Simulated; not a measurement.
Base system: PtSe2 in the CdI2 type structure (space group P-3m1, No. 164; layered, stacked along the Cartesian z axis; relaxed with 0.1 eV smearing).

```xyz
3
Lattice="3.7352 0.0000 0.0000 -1.8676 3.2348 0.0000 0.0000 0.0000 5.2073" Properties=species:S:1:pos:R:3 pbc="T T T"
Pt     0.0000     0.0000     0.0000
Se     1.8676     1.0783     1.2959
Se     0.0000     2.1565     3.9114
```

Cartesian axes are those of the cell as printed.

Computed with plane-wave PAW DFT at the r2SCAN+rVV10 level (unnamed code 500 eV), scalar-relativistic without spin-orbit coupling.

Before the change:

```
Item      Result
--------  ------
Band gap    zero
```

One thing is altered: the cell is compressed by 4.10 % along z with no lateral relaxation, atoms relaxed at fixed cell.

Question: Predict the new stress.

Answer: The stress (xx, yy, zz, yz, xz, xy; compression positive) comes out as (1.6, 1.6, 1.5, 0.0, 0.0, 0.0) GPa.

Question: Predict the new largest internal atomic displacement.

Answer: The largest internal atomic displacement comes out as 0.045 Å.

Question: Predict the new energy relative to the base.

Answer: The electronic free energy (smearing term included) grows by 3.5 meV/atom.

Question: What happens to the band gap?

Answer: The band gap is still zero.

With Pt present, leaving out spin-orbit coupling can change the band edges. Only the compressed cell carries an imposed strain; the base cell is relaxed. Stability against distortions was not tested. All final runs are without spin polarisation. Bulk PtSe2 is a known semimetal, so a zero gap is expected here, unlike in the semiconducting monolayer.
